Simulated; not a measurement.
A stack in vacuum: Pt-slab (2×2) on WSe2 (√3×√3), the two lattices turned by 30° to each other, started with no lateral shift (WSe2 trigonal-prismatic (1H); layers strained to one cell); relaxed from a spacing of 2.9 Å with the cell fixed and half of the Pt atoms held in-plane, and another start can end elsewhere.

The numbers are results of PBE+D3(BJ) (plane waves to 420 eV, PAW), not measurements. Scalar-relativistic, without spin–orbit coupling; with elements this heavy it can move edges by tenths of an eV. Its k-point mesh 9×9×1, Fermi–Dirac width 0.05 eV. A dipole correction is on.

Question: Predict its spacing, binding and band alignment.

Answer: 
```
Property                                                                                                                                                                   Value
----------------------------------------------------------------------------------  --------------------------------------------------------------------------------------------
gap between facing atomic planes                                                                                                                                          2.46 Å
step of the vacuum level across the stack (top less bottom)                                                                                                             +1.21 eV
in-plane strain of Pt-slab against the same thin slab relaxed alone                                                                                                       +5.1 %
interaction energy of the frozen layers                                                                                                                             -88.6 meV/Å²
interaction energy without the D3 term at this geometry                                                                                                             -13.6 meV/Å²
work functions of the lower and upper faces                                                                                                                     4.40 and 5.61 eV
estimate of the barrier from a rigid shift of the sheet's edges                     withheld, since binding this strong or this close can mix the sheet's bands with the metal's
work function of the free Pt-slab face                                                                                                                                   5.62 eV
electron barrier by the Schottky–Mott rule, from the layers frozen as in the stack                                                                                       2.20 eV
```
